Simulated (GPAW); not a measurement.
Worked example: self-consistent single point of the (001) slab of Hf (cut from a parent of space group no. 194; 2 atoms in the cell) in GPAW.

Method: PBE, GPAW PAW datasets PBE (gpaw-data 1.0.1) (plane waves; GPAW).

```
Hf
1.0
    3.20595     0.00000     0.00000
   -1.60298     2.77643     0.00000
    0.00000     0.00000    16.53760
Hf
2
Direct
  0.66667   0.33333   0.42328
  0.33333   0.66667   0.57672
```

Reference input (self-consistent single point, DFT PBE, plane waves, GPAW PAW datasets PBE (gpaw-data 1.0.1)): mode = pw; ecut = 600 eV; xc = PBE; kpts = 6 6 1; mesh shift (steps) = 0 0 0; occupations.name = fermi-dirac; occupations.width = 0.1 eV; nbands = -8; convergence.density = 1e-05 e/electron; convergence.energy = 1e-05 eV/electron; symmetry.symmorphic = false; symmetry.tolerance = 0.0005. This run's input differs from it in these lines:

```diff
@@ -14,3 +14,3 @@
             xc='PBE',
-            kpts={'size': (6, 6, 1), 'gamma': True},
+            kpts=(19, 19, 1),
             occupations={'name': 'fermi-dirac', 'width': 0.1},
```

Log, with long lists cut:

```
     iter     time        total  log10-change:
                         energy   eigst   dens
iter:   1 --:--:--   -13.737812
iter:   2 --:--:--   -13.486835   -1.12  -1.14
iter:   3 --:--:--   -13.164737   -0.69  -1.20
iter:   4 --:--:--   -13.107701   -1.63  -1.41
iter:   5 --:--:--   -13.040815   -1.30  -1.43
   [... 2 lines left out ...]
iter:   8 --:--:--   -13.012050   -3.24  -2.34
iter:   9 --:--:--   -13.013653   -3.15  -2.64
iter:  10 --:--:--   -13.011848   -3.21  -2.66
iter:  11 --:--:--   -13.011792   -4.06  -3.37
iter:  12 --:--:--   -13.011786c  -4.23  -3.45
iter:  13 --:--:--   -13.011734c  -4.67  -3.28
iter:  14 --:--:--   -13.011739c  -5.03  -3.64
iter:  15 --:--:--   -13.011760c  -5.24  -3.78
iter:  16 --:--:--   -13.011769c  -5.54  -3.87
   [... 4 lines left out ...]
iter:  21 --:--:--   -13.011761c  -6.58  -4.20
iter:  22 --:--:--   -13.011763c  -6.94  -4.39
iter:  23 --:--:--   -13.011767c  -7.14  -4.46
iter:  24 --:--:--   -13.011771c  -6.94  -4.64
iter:  25 --:--:--   -13.011770c  -7.74c -4.78
iter:  26 --:--:--   -13.011769c  -8.11c -5.18c
Converged after 26 iterations.

Dipole moment: (0.000000, -0.000000, -0.000000) |e|*Ang

Energy contributions relative to reference atoms: (reference = -819772.230551)

Kinetic:         -2.636153
Potential:       +1.177901
External:        +0.000000
XC:             -10.510146
Entropy (-ST):   -0.138100
Local:           -0.974321
SIC:             +0.000000
--------------------------
Free energy:    -13.080819
Extrapolated:   -13.011769

Showing only first 2 kpts
 Kpt  Band  Eigenvalues  Occupancy
  0    10      0.01947    1.66829
  0    11      0.48449    0.09175
  0    12      0.89984    0.00151
  0    13      1.40433    0.00001

  1    10      0.01429    1.68238
  1    11      0.46577    0.10961
  1    12      0.88470    0.00176
  1    13      1.32475    0.00002

Fermi level: 0.18100

No gap
No difference between direct/indirect transitions
Energy (eV): -13.011769

Forces in eV/Ang:
  0 Hf    0.00000    0.00000    1.14038
  1 Hf    0.00000    0.00000   -1.14038

Stress tensor:
     0.015125    -0.000000     0.000000
    -0.000000     0.015125     0.000000
     0.000000     0.000000     0.019661
Stress (GPa, Voigt): [ 2.4232  2.4232  3.15    0.      0.     -0.    ]
```

The run converged in 26 iterations. GPAW prints stress with tension positive. Against the reference run the free energy goes down by 16.3 meV/atom and the largest force goes from 1.088 to 1.140 eV/Å.

The starting cell has typed, rounded lattice constants, without a prior relaxation at this level. The slab is cut from that crystal, and its faces are unrelaxed. Its lattice was rescaled by up to half a per cent. Forces in this geometry exceed 1 eV/Å.

Cost on one core of a shared machine: roughly 60 s.
